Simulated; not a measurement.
The parent structure is MgO in the rock salt structure (space group Fm-3m, No. 225; a = 4.254 Å). Axes: x, y, z lie along the cube axes.

Modification: biaxial strain +3.75 %, plane normal [110], relaxed out of plane (Cartesian); in-plane vectors clamped, the third vector and the atoms free.

Levels (PAW): PBE (420 eV, no SOC); HSE06+SOC (420 eV, noncollinear with spin-orbit coupling).

The geometry is relaxed with PBE.

| Quantity | Result |
|---|---|
| PBE valence-band top at Γ | 0.00, -0.14, -0.36 eV |
| PBE lowest conduction level above the VBM at special points | Γ 3.71 eV; R 7.04 eV; S 7.30 eV |

**Question.** Predict the valence-band top at Γ and lowest conduction level above the VBM at special points from HSE06+SOC.

**Answer.** The valence-band top at Γ (three highest Kramers pairs, from the VBM) goes from 0.00, -0.14, -0.36 eV to 0.00, -0.12, -0.36 eV; the lowest conduction level above the VBM at special points goes from Γ 3.71 eV; R 7.04 eV; S 7.30 eV to Γ 5.37 eV; R 8.76 eV; S 9.03 eV.

A biaxial case was relaxed in a doubled cell and then solved in the primitive one. Single points use the geometry relaxed with PBE. The spin-orbit shifts are approximate. The levels and masses belong to the bands next to the band gap. No phonon test of stability was made. Labels are those of the standard path for the cell's own space group.
